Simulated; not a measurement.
## ScCl3, pressure series

Take ScCl3 (space group R-3, No. 148; layered, stacked along the Cartesian z axis) as the base.

```cif
data_Cl18Sc6
_chemical_formula_sum 'Sc6 Cl18'
_space_group_name_H-M_alt 'R-3 :H'
_space_group_IT_number 148
_space_group_name_Hall '-R 3'
_cell_length_a 6.35043
_cell_length_b 6.35043
_cell_length_c 17.71700
_cell_angle_alpha 90.000
_cell_angle_beta 90.000
_cell_angle_gamma 120.000
loop_
_atom_site_label
_atom_site_type_symbol
_atom_site_symmetry_multiplicity
_atom_site_Wyckoff_symbol
_atom_site_fract_x
_atom_site_fract_y
_atom_site_fract_z
_atom_site_occupancy
Sc1 Sc 6 c 0.00000 0.00000 0.33344 1
Cl1 Cl 18 f 0.35634 0.00043 0.07990 1
```
(The calculation used a cell of 8 atoms; values per cell refer to that cell.)

Cell and atoms are relaxed at each pressure.

Computed with PBE-D3(BJ), spin-orbit coupling left out.

Notes on the quantities. band gap: an upper bound: an edge found on the path is not a true extremum; the base alone.

| variant | c/a ratio | band gap | lattice parameter a |
|---|---|---|---|
| base | 2.790 | 3.67 eV | 6.350 Å |
| pressure 1.8 GPa | 2.715 | 3.43 eV | 6.216 Å |
| pressure 4.2 GPa | 2.687 | 3.22 eV | 6.090 Å |
| pressure 9 GPa | 2.676 | 2.93 eV | 5.914 Å |
| pressure 18 GPa | 2.681 | 2.55 eV | 5.702 Å |
| pressure 30 GPa | 2.693 | 2.20 eV | 5.516 Å |
| pressure 45 GPa | 2.702 | 1.87 eV | 5.354 Å |
| pressure 60 GPa | 2.677 | 1.53 eV | 5.250 Å |

Load acts through the strain it causes; cell and atoms are relaxed under it. Stability against distortions was not tested. No other phases were tried under pressure. The final runs are not spin-polarised.
